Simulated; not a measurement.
The parent structure is Nb in the bcc (W type) structure (space group Im-3m, No. 229; a = 3.2484 Å; relaxed with 0.1 eV smearing). Axes: x, y, z lie along the cube axes.

Level of theory: plane-wave PAW DFT at the LDA level (unnamed code 420 eV), no SOC.

Strains are applied to the cell and any free atomic positions relax.

One change was made to it. Results:

```csv
quantity,base,after
shortest interatomic distance,5.316 bohr,5.281 bohr
energy relative to the base (free energy F),0 meV/atom,+6.0 meV/atom
```

Q: Which of these changes matches the shifts?
A. uniaxial strain ε_zz = −3.00 %
B. uniaxial strain ε_zz = +2.00 %
C. uniaxial strain ε_zz = −2.00 %
D. uniaxial strain ε_zz = −0.50 %

A: C, uniaxial strain ε_zz = −2.00 %. For comparison, the shortest interatomic distance in the other runs: uniaxial strain ε_zz = −0.50 % gives 5.307 bohr; uniaxial strain ε_zz = −3.00 % gives 5.264 bohr; uniaxial strain ε_zz = +2.00 % gives 5.352 bohr.

No phonon test of stability was made. All final runs are without spin polarisation.
